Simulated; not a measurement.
An input (PBEsol, PAW, 420 eV (without spin-orbit coupling)):

Input:
```yaml
crystal:
  lattice:
    - [2.384274534, -7.8285621233, 0]
    - [2.384274534, 7.8285621233, 0]
    - [0, 0, 12.2837324356]
  atoms:
    - { symbol: Cs, position: [0.2473612122, 0.7526387878, 0.75] }
    - { symbol: Cs, position: [0.7526387878, 0.2473612122, 0.25] }
    - { symbol: Sr, position: [0.5, 0.5, 0.5] }
    - { symbol: Sr, position: [0.5, 0.5, 0] }
    - { symbol: I, position: [0.1379316116, 0.8620683884, 0.4537542454] }
    - { symbol: I, position: [0.8620683884, 0.1379316116, 0.5462457546] }
    - { symbol: I, position: [0.8620683884, 0.1379316116, 0.9537542454] }
    - { symbol: I, position: [0.1379316116, 0.8620683884, 0.0462457546] }
    - { symbol: I, position: [0.559592797, 0.440407203, 0.75] }
    - { symbol: I, position: [0.440407203, 0.559592797, 0.25] }
basis: { ecutwfc: 420, ecutrho_ratio: 4, xc_grid: 2, fft_grid_basis: typed }
kpoints: { mp_grid: { grid: [7, 7, 3] } }
hamiltonian:
  xc: pbesol
  dispersion: none
  pseudopotentials: { kind: paw }
scf: { occupations: { method: fermi_dirac, width: 0.05 } }
relax: { f_tol: 0.005, max_steps: 50, cell: { stress_tol: 0.01, sigma_target: [0, 0, 2, 0, 0, 0] } }
output: { forces: true, stress: true }
checkpoint: { write: state.ck, write_every: 1000 }
```

Q: Which symmetry and how many k-points will the program report, and about how many plane waves at Γ?

A: Space group Cmcm (ITA 63) with 8 operations, k-points 32 of 147, and 8897 plane waves at Γ.

Q: And how long is the third lattice vector after the relaxation under load?

A: 10.73 Å, down from 12.28 Å.

Load acts through the strain it causes; cell and atoms are relaxed under it. sigma_target is in GPa, compression positive, in the order xx, yy, zz, yz, xz, xy. Stability under load was not tested beyond the relaxation. The cell was made from CsSrI₃ (space group Cmcm, No. 63; a cell from a computed database, its experimental status unchecked) by this change: uniaxial stress, 2 GPa compression along z.
